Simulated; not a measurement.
**MgS, response to strain**

Take MgS in the rock salt structure (space group Fm-3m, No. 225; a = 5.203 Å) as the base. Axes: x, y, z lie along the cube axes.

Strains are applied to the cell, with all other cell strains held at zero, and any free atomic positions relax.

All numbers come from r2SCAN, PAW, 500 eV (scalar-relativistic without spin-orbit coupling).

```csv
change,shortest interatomic distance,band gap,electron mass
base,2.602 Å,3.46 eV,"0.53 mₑ along k, 0.31 mₑ across (at X)"
uniaxial strain ε_zz = −3.00 %,2.523 Å,3.38 eV,"0.51 mₑ along k, 0.32 mₑ across (at X)"
uniaxial strain ε_zz = −2.50 %,2.536 Å,3.39 eV,"0.50 mₑ along k, 0.31 mₑ across (at X)"
uniaxial strain ε_zz = −2.00 %,2.549 Å,3.40 eV,"0.51 mₑ along k, 0.31 mₑ across (at X)"
uniaxial strain ε_zz = −1.50 %,2.562 Å,3.42 eV,"0.51 mₑ along k, 0.31 mₑ across (at X)"
uniaxial strain ε_zz = −1.00 %,2.576 Å,3.43 eV,"0.53 mₑ along k, 0.31 mₑ across (at X)"
uniaxial strain ε_zz = −0.50 %,2.589 Å,…,"0.52 mₑ along k, 0.31 mₑ across (at X)"
```

Question: Fill in the withheld band gap from the trend.

Answer: 
- uniaxial strain ε_zz = −0.50 %, band gap: 3.45 eV

Effective masses come from finite differences of ±0.01 Å⁻¹, and their changes of about 0.01 mₑ from row to row are scatter. Along k means along the line from Γ to the band edge. Stability against distortions was not tested.
